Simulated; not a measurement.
# Formation energies phosphides, arsenides and antimonides: r2SCAN+D4 from PBE+D3(BJ)

Each is the energy of the compound less that of its elements in their usual solids (graphite, black P, α-B, solid Br, I and Hg) or diatomic gases, per atom. Values in eV/atom. Rows that turn metallic or change their spin order or moment between the two levels are left out.

Computed with an electronic-structure code (plane waves, PAW), the program's default PAW set, cutoff 420 eV, 500 eV for r2SCAN. The structures are at rest with PBE+D3(BJ); other levels are single points on them. Neutral cells; Fermi-Dirac smearing of at most 0.10 eV in the solids, energies taken to zero width. The lattices are those relaxed with PBE+D3(BJ), so at other levels the solids can be strained, which adds to the spread. The PAW files were made for PBE and serve at the other functionals too. Space groups of crystals are read within 0.01 Å. No zero-point or thermal terms. Spin-orbit coupling is left out. † marks rows with a model cell or a structure that isn't matched here to a measured phase.
- A relaxation starts from a structure prepared with the learned potential CHGNet (row 6).
- A relaxation runs on a coarser mesh than the energies (row 6; row 7).

```
system                 spin state with PBE  PBE+D3(BJ)  r2SCAN+D4
---------------------  -------------------  ----------  ---------
1. GaSi2P (Pmm2) †     solids without spin       -0.09      -0.15
2. GaAs (P6₃/mmc) †    solids without spin        0.02      -0.05
3. GaAs (CsCl type) †  solids without spin        0.16          …
4. GaSb (rock salt) †  solids without spin        0.03       0.06
5. InP (CsCl type) †   solids without spin        0.31       0.35
6. Bi49Sb5 (P1) †      solids without spin        0.00       0.00
7. NaP16 (P1) †        solids without spin       -0.02      -0.05
```

**Question.** Use a least-squares line through the complete rows, the r2SCAN+D4 value on the PBE+D3(BJ) value, to estimate the missing value.

**Answer.** With x = the PBE+D3(BJ) value and y = the r2SCAN+D4 value, the six complete rows give Σx = 0.25, Σy = 0.16, Σx² = 0.1059, Σxy = 0.1238. The slope is b = (nΣxy − ΣxΣy)/(nΣx² − (Σx)²) = 1.227 and the intercept a = (Σy − bΣx)/n = -0.024 eV/atom. The fitted rows themselves scatter about the line by 0.03 eV/atom (root mean square; median size 0.02), most for row 2 (-0.05). For row 3, x = 0.16 gives y = -0.024 + (1.227) × (0.16) = 0.17 eV/atom. The run itself gives 0.30 eV/atom, so the line misses by 0.13 eV/atom.

The program is a code for electronic structure.
